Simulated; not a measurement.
Worked example: self-consistent single point of HfBrN (Pmmn, 6 atoms in the cell) in the unnamed code

Method: LDA (PW92), default PAW files made with PBE (plane waves; the unnamed code).

Input as run:

Unnamed-code input:
```yaml
# HfBrN
crystal:
  lattice:
    - [3.576031, 0.000000, 0.000000]
    - [0.000000, 4.124550, 0.000000]
    - [0.000000, 0.000000, 8.949696]
  atoms:
    - { symbol: Hf, position_ang: [1.788015, 0.000000, 0.859976] }
    - { symbol: Hf, position_ang: [0.000000, 2.062275, 8.089720] }
    - { symbol: Br, position_ang: [1.788015, 2.062275, 6.006230] }
    - { symbol: Br, position_ang: [0.000000, 0.000000, 2.943466] }
    - { symbol: N, position_ang: [1.788015, 2.062275, 0.304737] }
    - { symbol: N, position_ang: [0.000000, 0.000000, 8.644959] }
basis:
  ecutwfc: 420.0
kpoints:
  mp_grid:
    grid: [7, 6, 3]
hamiltonian:
  xc: lda
  pseudopotentials:
    kind: paw
scf:
  occupations:
    method: fermi_dirac
    width: 0.01
output:
  forces: true
  eigenvalues: true
  stress: true
```

Output (repeated stretches shortened):

```
WARN dft: RAYON_NUM_THREADS=1 ignored (pool sized by the plan → 1); use --threads N
Pseudopotentials: kind: paw
Pseudopotential: Hf, paw, valence charge 26
Pseudopotential: Br, paw, valence charge 7
Pseudopotential: N, paw, valence charge 5
Crystal: 6 atoms, lattice volume = 132.004 Å³
Basis set: ecut = 420 eV, 2539 PW (Γ)
Bands: 46, of which v1, the nominal top of the filled ones, is band 38 counted from 1 (37 counted from 0)
Symmetry: 8 space group operations
Space group: Pmmn (ITA 59), of the structure as read, at distance tolerance 5.1e-5 Å
k-points: 32 of 126
PAW frozen core: Hf, regenerated for the run's functional, and the local potential with it
PAW frozen core: Br, regenerated for the run's functional, and the local potential with it
PAW frozen core: N, regenerated for the run's functional, and the local potential with it
Initial density: superposition of atomic densities (neutral atoms: chi_scale 0, normalization atom), corrected by the library's trained network
Initial wavefunctions: pseudopotential atomic-orbital guess
Eigensolver: davidson
Functional: x = slater, c = lda
SCF iter   1: F=—  HF=-37099.466169 eV  |F-HF|=—  |Δ(HF+E_count)|=         —  Δρ=9.03e-3  dr2=1.25e-1  ethr=1.77e-3  ⟨swp⟩=6.7  Hψ=5749  notcnv=0
all-band conjugate gradients solve this SCF's bands
preconditioner: auto → Resta (q_TF=auto, 2.488 Å⁻¹)
SCF iter   2: F=—  HF=-37099.440267 eV  |F-HF|=—  |Δ(HF+E_count)|=   2.59e-2  Δρ=3.47e-3  dr2=9.79e-3  ethr=1.64e-4  ⟨swp⟩=2.7  Hψ=2845  notcnv=0  defer=70
SCF iter   3: F=—  HF=-37099.438477 eV  |F-HF|=—  |Δ(HF+E_count)|=   1.79e-3  Δρ=1.74e-3  dr2=2.90e-3  ethr=1.29e-5  ⟨swp⟩=2.2  Hψ=2507  notcnv=0  defer=70
SCF iter   4: F=—  HF=-37099.438217 eV  |F-HF|=—  |Δ(HF+E_count)|=   2.61e-4  Δρ=7.19e-4  dr2=4.66e-4  ethr=3.82e-6  ⟨swp⟩=2.0  Hψ=2419  notcnv=0  defer=70
SCF iter   5: F=—  HF=-37099.437982 eV  |F-HF|=—  |Δ(HF+E_count)|=   2.34e-4  Δρ=1.93e-4  dr2=5.05e-5  ethr=6.14e-7  ⟨swp⟩=2.8  Hψ=2895  notcnv=0  defer=70
SCF iter   6: F=—  HF=-37099.437981 eV  |F-HF|=—  |Δ(HF+E_count)|=   6.38e-7  Δρ=5.31e-5  dr2=5.92e-6  ethr=6.65e-8  ⟨swp⟩=2.0  Hψ=1823  notcnv=0  defer=70
SCF iter   7: F=—  HF=-37099.437983 eV  |F-HF|=—  |Δ(HF+E_count)|=   1.46e-6  Δρ=1.67e-5  dr2=5.07e-7  ethr=7.79e-9  ⟨swp⟩=2.0  Hψ=2388  notcnv=0  defer=70
SCF iter   8: F=-37099.437983 eV  HF=-37099.437983 eV  |F-HF|=5.57e-9  |Δ(HF+E_count)|=   8.74e-8  Δρ=3.97e-6  dr2=2.90e-8  ethr=1.32e-10  ⟨swp⟩=11.1  Hψ=6810  notcnv=0
SCF 1 converged in 8 iterations: F = -37099.437983 eV  dr2 = 2.90e-8
SCF converged after 8 iterations
Free energy (F): -37099.437983 eV
Harris-Foulkes:  -37099.437983 eV  (|F-HF|=5.57e-9)
Internal energy: -37099.437983 eV  (E = F + TS)
E sigma→0 (E₀):  -37099.437983 eV
Fermi energy:    8.666552 eV
--- Per-component energies (eV) ---
  E_band       = -511.768430
  E_kinetic    = 1370.151571
  E_local      = -23133.390065  (includes V_loc(G=0)·N_el)
  E_nonlocal   = -2225.984550
  E_hartree    = 10801.388014
  E_xc         = -1234.818662
  E_vxc        = -892.789113  (∫ρ·V_xc dr)
  E_paw        = -17928.237169  (= ΣΔE_a)
  E_vpaw       = 2767.469421  (= ΣTr[D̂ρ^β])
  E_aug_tail   = 0.000177  (compensation charges beyond the density's cutoff)
  E_ewald      = -4754.034894
  E_core_change = 5.487596  (= ΣΔE_core)
  E_smearing   = -0.000000  (= −TS)
  E_closure    = 0.000000  (closes the sum)
  Σ components = -37099.437983   (vs F -37099.437983, Δ=0.00e0)
--- Forces (eV/Å), atoms counted from 1 ---
  atom   1  Hf     0.00000000     0.00000000    -0.32011488
  atom   2  Hf    -0.00000000     0.00000000     0.32011488
  atom   3  Br     0.00000000     0.00000000     0.37882653
  atom   4  Br    -0.00000000     0.00000000    -0.37882653
  atom   5  N      0.00000000     0.00000000    -0.20147121
  atom   6  N     -0.00000000     0.00000000     0.20147121
  max |Σ_I F_I| component: 2.78e-17 eV/Å
--- Stress (GPa, compression-positive) ---
       -5.801629       0.000000       0.000000
        0.000000      -4.917278       0.000000
        0.000000       0.000000      -4.435071
  P = ⅓ Tr σ = -5.0513 GPa (-50.513 kbar)
  The stress holds the Pulay correction. Without it, at fixed plane waves, as pw.x and ABINIT print it: P = -5.2852 GPa
--- Band table (eV; the first three rows and the last of 32) ---
  k-point 0: bands = ["-53.6852", "-53.6477", "-22.6049", "-22.5183", "-22.4176", "-22.3790", "-22.2139", "-22.2098", "-7.0293", "-6.6407", "-6.0004", "-5.3782", "-3.6675", "-3.6651", "-3.6517", "-3.6488", "-3.6437", "-3.6398", "-3.6270", "-3.6228", [...]
  k-point 1: bands = ["-53.6852", "-53.6477", "-22.6049", "-22.5183", "-22.4176", "-22.3790", "-22.2139", "-22.2098", "-6.9718", "-6.7349", "-5.9602", "-5.3797", "-3.6675", "-3.6651", "-3.6517", "-3.6489", "-3.6437", "-3.6398", "-3.6270", "-3.6228", [...]
  k-point 2: bands = ["-53.6825", "-53.6500", "-22.6161", "-22.5655", "-22.4030", "-22.3414", "-22.2236", "-22.2230", "-6.9471", "-6.6327", "-5.8526", "-5.2688", "-3.6660", "-3.6649", "-3.6532", "-3.6512", "-3.6494", "-3.6446", "-3.6421", "-3.6132", [...]
  k-point 31: bands = ["-53.6614", "-53.6614", "-22.6839", "-22.6839", "-22.4567", "-22.4567", "-22.2379", "-22.2379", "-6.3262", "-6.3262", "-4.7430", "-4.7430", "-3.6785", "-3.6785", "-3.6594", "-3.6594", "-3.6397", "-3.6397", "-3.6353", [...]
```

The run converged in 8 iterations.

The starting cell comes from a database of computed structures (which also holds hypothetical and non-ambient phases and stackings), without a prior relaxation at this level. Its lattice was rescaled by up to half a per cent. Spin-orbit coupling is off. With a pressure of about -5 GPa the cell is away from its equilibrium volume at this level. The unnamed code's pressure includes its estimate of the finite-basis (Pulay) stress.
